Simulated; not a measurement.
## (Ta,W)N: TaWN2

A 16-atom cell of (Ta,W)N started in the rock salt structure, site fractions Ta 0.500, W 0.500, short-range order -0.17 in the first shell of the mixed sites (0 is random, a negative value favours unlike neighbours), space group Imma at the end, an ordered arrangement that its symmetry holds.

The mixing enthalpy is taken against the end members in the rock salt type (which need not be the stable form of TaN and WN), relaxed in the same cell and mesh, with TaN and WN held in the cubic form, which may not be a minimum. The mixed cell sheared well away from cubic as it relaxed, and its negative mixing enthalpy comes from this distortion, which the end members were denied. It is therefore no sign that Ta and W prefer to mix.

Method: PBE (plane waves to 420 eV, PAW). Scalar-relativistic, without spin–orbit coupling; the runs are not spin-polarised; with elements this heavy it can move edges by tenths of an eV. Its k-point mesh 5×5×5, Fermi–Dirac width 0.05 eV.

| Quantity | Value |
|---|---|
| volume per atom | 10.54 Å³ |
| N–Ta bonds | 2.213 Å on average, from 2.160 to 2.254 (24) |
| N–W bonds | 2.200 Å on average, from 2.162 to 2.229 (24) |
| mixing enthalpy per site of the mixed sublattice | -79 meV |
| departure of the mean lattice parameter from Vegard's line | under 0.15 %, inside the noise of the relaxations |

```yaml
crystal:
  lattice:
    - [0.00000, 4.00540, 4.00540]
    - [4.32275, -0.43194, 4.43734]
    - [4.32275, 4.43734, -0.43194]
  atoms:
    - { symbol: Ta, position: [0.00000, 0.00000, 0.00000] }
    - { symbol: Ta, position: [0.00000, 0.00000, 0.50000] }
    - { symbol: W, position: [0.00000, 0.50000, 0.00000] }
    - { symbol: Ta, position: [0.00000, 0.50000, 0.50000] }
    - { symbol: W, position: [0.50000, 0.00000, 0.00000] }
    - { symbol: W, position: [0.50000, 0.00000, 0.50000] }
    - { symbol: Ta, position: [0.50000, 0.50000, 0.00000] }
    - { symbol: W, position: [0.50000, 0.50000, 0.50000] }
    - { symbol: N, position: [0.24990, 0.25010, 0.25010] }
    - { symbol: N, position: [0.25673, 0.25000, 0.75000] }
    - { symbol: N, position: [0.25425, 0.75000, 0.25000] }
    - { symbol: N, position: [0.24990, 0.75010, 0.75010] }
    - { symbol: N, position: [0.75010, 0.24990, 0.24990] }
    - { symbol: N, position: [0.74575, 0.25000, 0.75000] }
    - { symbol: N, position: [0.74327, 0.75000, 0.25000] }
    - { symbol: N, position: [0.75010, 0.74990, 0.74990] }
```
